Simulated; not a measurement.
A 54-atom cell of Cl on the W site in bcc W, charge 0, off equilibrium (a step of a relaxation). These are PBE, PAW (plane waves to 420 eV) values and carry that method's errors. 4×4×4 shifted k-points, no spin polarisation. The relaxation began from host sites. No random moves were made, so the site's symmetry is held.

```
54
Lattice="9.553 0.000 0.000 0.000 9.553 0.000 0.000 0.000 9.553" Properties=species:S:1:pos:R:3 pbc="T T T"
Cl     0.000     0.000     0.000
W      1.592     1.592     1.592
W      0.000     0.000     3.184
W      1.592     1.592     4.776
W      0.000     0.000     6.369
W      1.592     1.592     7.961
W      0.000     3.184     0.000
W      1.592     4.776     1.592
W      0.000     3.184     3.184
W      1.592     4.776     4.776
W      0.000     3.184     6.369
W      1.592     4.776     7.961
W      0.000     6.369     0.000
W      1.592     7.961     1.592
W      0.000     6.369     3.184
W      1.592     7.961     4.776
W      0.000     6.369     6.369
W      1.592     7.961     7.961
W      3.184     0.000     0.000
W      4.776     1.592     1.592
W      3.184     0.000     3.184
W      4.776     1.592     4.776
W      3.184     0.000     6.369
W      4.776     1.592     7.961
W      3.184     3.184     0.000
W      4.776     4.776     1.592
W      3.184     3.184     3.184
W      4.776     4.776     4.776
W      3.184     3.184     6.369
W      4.776     4.776     7.961
W      3.184     6.369     0.000
W      4.776     7.961     1.592
W      3.184     6.369     3.184
W      4.776     7.961     4.776
W      3.184     6.369     6.369
W      4.776     7.961     7.961
W      6.369     0.000     0.000
W      7.961     1.592     1.592
W      6.369     0.000     3.184
W      7.961     1.592     4.776
W      6.369     0.000     6.369
W      7.961     1.592     7.961
W      6.369     3.184     0.000
W      7.961     4.776     1.592
W      6.369     3.184     3.184
W      7.961     4.776     4.776
W      6.369     3.184     6.369
W      7.961     4.776     7.961
W      6.369     6.369     0.000
W      7.961     7.961     1.592
W      6.369     6.369     3.184
W      7.961     7.961     4.776
W      6.369     6.369     6.369
W      7.961     7.961     7.961
```

Problem. Which atoms (counted from 1) feel the largest forces, and how much energy is released by the end of this relaxation?

Solution. 
| atom | Fx | Fy | Fz | size (eV/Å) |
|---|---|---|---|---|
| W3 | 0.00 | 0.00 | 0.75 | 0.75 |
| W5 | 0.00 | 0.00 | -0.75 | 0.75 |
| W7 | 0.00 | 0.75 | 0.00 | 0.75 |
| W13 | 0.00 | -0.75 | 0.00 | 0.75 |
| W19 | 0.75 | 0.00 | 0.00 | 0.75 |
| W37 | -0.75 | 0.00 | 0.00 | 0.75 |
Relaxation lowers the energy by 0.11 eV.
